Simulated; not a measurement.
```xyz
36
Lattice="4.6965 0.0000 0.0000 0.0000 4.6965 0.0000 0.0000 0.0000 59.4927" Properties=species:S:1:pos:R:3 pbc="T T T"
Cd     0.0000     0.0000     0.0054
Te     2.3482     0.0000     1.6492
Cd     2.3482     2.3482     3.2981
Te     0.0000     2.3482     4.9411
Cd     0.0000     0.0000     6.5882
Te     2.3482     0.0000     8.2319
Cd     2.3482     2.3482     9.8785
Te     0.0000     2.3482    11.5230
Cd     0.0000     0.0000    13.1691
Te     2.3482     0.0000    14.8143
Cd     2.3482     2.3482    16.4599
Te     0.0000     2.3482    18.1056
Cd     0.0000     0.0000    19.7507
Te     2.3482     0.0000    21.3968
Cd     2.3482     2.3482    23.0413
Te     0.0000     2.3482    24.6879
Cd     0.0000     0.0000    26.3316
Te     2.3482     0.0000    27.9787
Cd     2.3482     2.3482    29.6217
Te     0.0000     2.3482    31.2707
Cd     0.0000     0.0000    32.9145
Te     2.3482     0.0000    34.5598
Hg     2.3482     2.3482    36.2260
Te     0.0000     2.3482    37.8912
Hg     0.0000     0.0000    39.5494
Te     2.3482     0.0000    41.2168
Hg     2.3482     2.3482    42.8776
Te     0.0000     2.3482    44.5432
Hg     0.0000     0.0000    46.2063
Te     2.3482     0.0000    47.8693
Hg     2.3482     2.3482    49.5349
Te     0.0000     2.3482    51.1957
Hg     0.0000     0.0000    52.8631
Te     2.3482     0.0000    54.5213
Hg     2.3482     2.3482    56.1865
Te     0.0000     2.3482    57.8527
```

Methods: PBE (plane waves to 420 eV, PAW); HSE06 (plane waves to 420 eV, PAW). Geometries and values that name no level are of the first. Spin–orbit coupling is left out; with elements this heavy it can move edges by tenths of an eV. Its k-point mesh 7×7×1, Fermi–Dirac width 0.01 eV. HSE06 ran on meshes of its own (4×4×1, 4×4×3); its edges and gaps are taken over the mesh and over extra points off it, mostly where PBE has its edges.

Q: This cell holds two materials in layers. Name them, and give its gap and band alignment.

A: A (001) superlattice of 11 double layers of CdTe and 7 of HgTe (both in the zinc blende type), in-plane lattice that of InSb; the cell holds Cd11Te18Hg7. Offsets are the edge of HgTe less that of CdTe.
- strain of bulk CdTe held on this lattice, in plane and along the normal = +0.37 %, then -0.44 %
- PBE gap of the superlattice over the mesh and listed points off it = under 0.05 eV
- HSE06 gap of the superlattice over the mesh and listed points off it = 0.34 eV
- valence offset with the HSE06 line-up = +0.53 eV
